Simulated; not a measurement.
Results of PBEsol (PAW) for LiNbO₃ (R-3c, No. 167, 10 atoms in the cell; start COD 2101178; high-temperature phase).

Run with plane-wave cutoff 520 eV, 8×8×8 k mesh, Fermi–Dirac smearing 0.01 eV, no spin polarisation, scalar-relativistic PAW data made under PBE.

Cell (relaxed at this level):

```cif
data_Li6Nb6O18
_chemical_formula_sum 'Nb6 O18 Li6'
_space_group_name_H-M_alt 'R-3c :H'
_space_group_IT_number 167
_space_group_name_Hall '-R 3 2"c'
_cell_length_a 5.18244
_cell_length_b 5.18244
_cell_length_c 13.64750
_cell_angle_alpha 90.000
_cell_angle_beta 90.000
_cell_angle_gamma 120.000
loop_
_atom_site_label
_atom_site_type_symbol
_atom_site_symmetry_multiplicity
_atom_site_Wyckoff_symbol
_atom_site_fract_x
_atom_site_fract_y
_atom_site_fract_z
_atom_site_occupancy
Nb1 Nb 6 b 0.00000 0.00000 0.00000 1
O1 O 18 e 0.62037 0.62037 0.25000 1
Li1 Li 6 a 0.00000 0.00000 0.25000 1
```
(The calculation used a cell of 10 atoms; values per cell refer to that cell.)

Problem. Estimate the band gap and smallest direct gap on the k points sampled that the calculation returns.

Solution. 
- band gap: 2.55 eV
- smallest direct gap on the k points sampled: 2.65 eV

Note: held by symmetry at 0 K, a high-temperature phase can be a saddle point.

Spin–orbit coupling is not included.

The result took about 50 core-seconds (a rough figure).
